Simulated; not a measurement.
System: interstitial F in wurtzite BeO (charge state -1). The step: several atoms move together, F the farthest; the atom moves 1.82 Å along (-0.67, -0.67, 0.00) of the unit cell; the moving atom starts with neighbours Be at 1.53, 2 Be at 1.91, 2 Be at 2.13; O at 2.09, 2 O at 2.12 Å and ends with Be at 1.53, 2 Be at 1.91, 2 Be at 2.13; O at 2.09, 2 O at 2.12 Å. DFT values are from the program (plane-wave PAW, 420 eV unless said) in a cell of 72 host sites, spin-restricted, static, with no finite-size correction. The charge state is imposed; whether it is stable for some Fermi level was not computed. Sites that were not tried may lie lower. For the PBE band: the saddle point's order was not checked, and it lies on a symmetry element of the cell, where a band can be held.

```csv
Level,Forward barrier (eV),Cost of the band or of the saddle's single point
"CHGNet universal potential (has no charge state), its own band",0.14,-
"PBE, the Γ point alone, band relaxed",0.35,roughly 7 core-minutes
"PBE, a 2×2×2 k-point mesh shifted by half a step along c, same geometries",0.36,around 40 core-seconds (rough)
"r2SCAN at 500 eV, the Γ point alone, same geometries",…,about 24 core-seconds (a rough figure)
```

What belongs in the gaps?


- r2SCAN at 500 eV, the Γ point alone, same geometries, Forward barrier (eV): 0.34

The program is a first-principles code.
